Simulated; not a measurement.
Structure of amorphous Ir$_{17}$Ni$_{12}$Ta$_{19}$ (periodic cell):

```
Ir17Ni12Ta19
1.0
    9.38143     0.36797     0.02902
    0.36797     8.46108    -0.07244
    0.02902    -0.07244     9.35726
Ir Ni Ta
17 12 19
Cartesian
  1.22470   3.39510   4.54279
  7.67176   2.00002   2.97196
  1.78202   5.68988   1.72552
  6.50445   6.79877   8.87939
  7.11149   0.81578   8.17817
  0.07616   0.60585   4.68290
  9.24034   4.28549   2.30712
  0.28258   0.75938   9.08691
  5.55608   4.10836   3.00558
  2.74629   7.38125   5.73606
  9.32412   8.06420   2.11618
  2.68444   3.49067   6.89415
  7.17089   3.76600   7.24323
  2.69025   2.09494   0.15934
  9.48831   5.25307   6.69828
  3.59924   0.59147   2.16857
  5.78689   4.59176   0.28361
  4.57191   0.24008   9.16606
  5.20778   1.70447   3.75235
  2.39871   7.60514   3.32336
  6.00334   5.58777   4.95022
  7.70044   7.95904   4.06232
  5.15407   2.30482   1.17155
  2.06607   6.01493   7.72283
  3.36469   4.62664   9.23693
  2.50404   0.82075   7.40817
  0.41838   7.68395   6.83459
  5.21614   8.46859   6.73683
  5.11441   3.41326   5.58428
  7.33479   5.87837   2.20310
  6.59908   8.56939   1.67871
  7.91965   4.01751   4.68452
  0.96761   1.46374   2.28955
  7.71776   2.92417   0.47196
  5.05329   7.66807   4.37371
  2.55371   7.70247   0.15020
  0.95583   3.88190   9.18529
  4.37901   6.29349   1.90173
  4.64420   5.70699   7.18906
  0.48061   6.18600   4.28430
  6.81459   1.40463   5.69022
  2.94829   1.52074   4.98293
  3.07528   3.43670   2.33318
  7.46313   6.85930   6.44276
  9.06044   7.00710   9.06743
  3.31173   5.02177   4.65137
  0.18279   2.08532   6.81894
  4.87019   2.53106   7.97192
```

Level of theory: PBE, scalar-relativistic without spin-orbit coupling (plane waves to 420 eV, PAW). Neutral PBE cell, which sets pressure and energy: sampling: a 2×2×2 Γ-centred mesh; Fermi-Dirac width 0.1 eV; no spin polarisation.

A CHGNet melt-quench gave the starting glass, which DFT then relaxed. The hot cell started wider than the set density and was brought back towards it in steps. It is the lowest in DFT energy of 3 quenches. It is a model cell: composition and starting density were chosen by hand, and all elements were melted together. No dispersion term was used. Its density started from a set value of 16.84 and ended at 16.60 g/cm³. The simulated quench (nominally 180 K/ps over its main leg) is rapid and tends to freeze in more defects than a deposited or slowly cooled glass has. A cell of this size samples the disorder only roughly. Volume and shape were free in the relaxation.

Q: Give the pressure and the spacing of the highest filled and lowest empty levels.

A: 
```json
{
 "Pressure on a 2×2×2 Γ-centred mesh": "0.13 GPa",
 "Largest Cartesian force component and largest stress component on that mesh (the relaxation ran on one k-point at (1/4, 1/4, 1/4))": "0.43 eV/Å and 0.2 GPa",
 "Gap on a 2×2×2 Γ-centred mesh (PBE)": "none: filled and empty bands overlap, as in a metal"
}
```

Cut-offs for bonds: Ir-Ir 3.26 Å, Ir-Ni 3.22 Å, Ir-Ta 3.44 Å, Ni-Ni 2.86 Å, Ni-Ta 3.24 Å, Ta-Ta 3.80 Å.
